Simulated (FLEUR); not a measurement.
A self-consistent single point of Ba (Im-3m, 1 atom in the cell) with FLEUR.

Method: PBEsol, all-electron FLAPW (FLEUR), scalar-relativistic valence.

```yaml
crystal:
  lattice:
    - [-2.55995, 2.55995, 2.55995]
    - [2.55995, -2.55995, 2.55995]
    - [2.55995, 2.55995, -2.55995]
  atoms:
    - { symbol: Ba, position: [0.00000, 0.00000, 0.00000] }
```

Reference input (self-consistent single point, DFT, PBE, all-electron FLAPW (FLEUR), scalar-relativistic valence): Kmax = 3.8 1/bohr; GmaxXC = 15.2 1/bohr; xcFunctional = pbe; jspins = 1; l_soc = F; mode = hist; fermiSmearingEnergy = 0.00183747 Htr; mesh (inpgen div1-3) = 12 12 12; inpgen gamma flag = true; Gmax = 15.2 1/bohr; numbands = 0; maxIterBroyd = 25. This run's input differs from it in these lines:

```diff
@@ -13,2 +13,3 @@
 &comp jspins=1 /
+&exco xctyp='PBEs' /
 &kpt div1=12 div2=12 div3=12 gamma=t /
@@ -25,3 +26,3 @@
       <coreElectrons ctail="T" frcor="F" kcrel="0" coretail_lmax="0"/>
-      <xcFunctional name="pbe" relativisticCorrections="F"/>
+      <xcFunctional name="PBEs" relativisticCorrections="F"/>
       <magnetism jspins="1"/>
```

Output (repeated stretches shortened):

```
 Iteration:     1   Distance:       2.42865462 me/bohr^3
 Iteration:     2   Distance:       2.30151550 me/bohr^3
 Iteration:     3   Distance:       0.30055372 me/bohr^3
 Iteration:     4   Distance:       0.03246199 me/bohr^3
 Iteration:     5   Distance:       0.02957505 me/bohr^3
   [... 2 lines left out ...]
 Iteration:     8   Distance:       0.00057295 me/bohr^3
 Iteration:     9   Distance:       0.00003594 me/bohr^3
 Iteration:    10   Distance:       0.00002084 me/bohr^3
 Iteration:    11   Distance:       0.00000211 me/bohr^3
 Run finished successfully
 Stop message:
   Structural relaxation: Done

[file out, last iteration]
             iter=     12
[...]
          total density-effective poten   -1.3698180221E+04
          total charge density-energy d   -1.9508311137E+02
 Updated energy parameters for spin:           1
[...]
 fermi energy and band-weighting factors:
    0.300338

[...]
FERMIE:
          first approx. to ef    (T=0)  :   0.186751 htr   (energy of the highest occ. eigenvalue)
          number of occ. states  (T=0)  :        361
          first approx. to seigv (T=0)  :  -3.419834 htr
          sum of weights of occ. states :   5.009838
          sum of semicore charge        :   0.000000 e
FERHIS:  Fermi-Energy by histogram:
          bandgap                     :   0.000620 htr
   [... lines left out ...]
          charge neutrality (T=0)     :   0.019676    (zero if the highest occ. eigenvalue is "entirely" occupied)
     EF_NEWTON:  Adjust Fermi-Energy by Newton-Method.
 Direct bandgap for spin            1 :    4.8364532066678123E-003  Htr
   [... lines left out ...]
 ---->    (input%tkb*entropy) TS=              0.0003852091 htr
 ---->    free energy=                     -8136.1794106968 htr
      extrapolation for T->0
 ---->    total electron energy=           -8136.1792180923 htr
 ***** TOTAL FORCES ON ATOMS *****
 TOTAL FORCE FOR ATOM TYPE=  1  X=  0.000   Y=  0.000   Z=  0.000
                       FX_TOT= 0.000000 FY_TOT= 0.000000 FZ_TOT= 0.000000
 Structural relaxation: Done
```

The run converged in 11 iterations. FLEUR gives forces in its relaxation mode, with a further iteration, so its stop message speaks of a relaxation. 

The starting cell has typed, rounded lattice constants, without a prior relaxation at this level. Its lattice was rescaled by a random factor within 2.5 % of one. Values depend on the basis (sphere radii, cutoffs, local orbitals), which need not be converged. The log's line on a gap gives a spacing of levels on this mesh, which the program prints for metals too. The 0.300338 under "fermi energy and band-weighting factors" is not the final Fermi energy, which is 5.073 eV, close to the first approximation of 0.186751 htr.
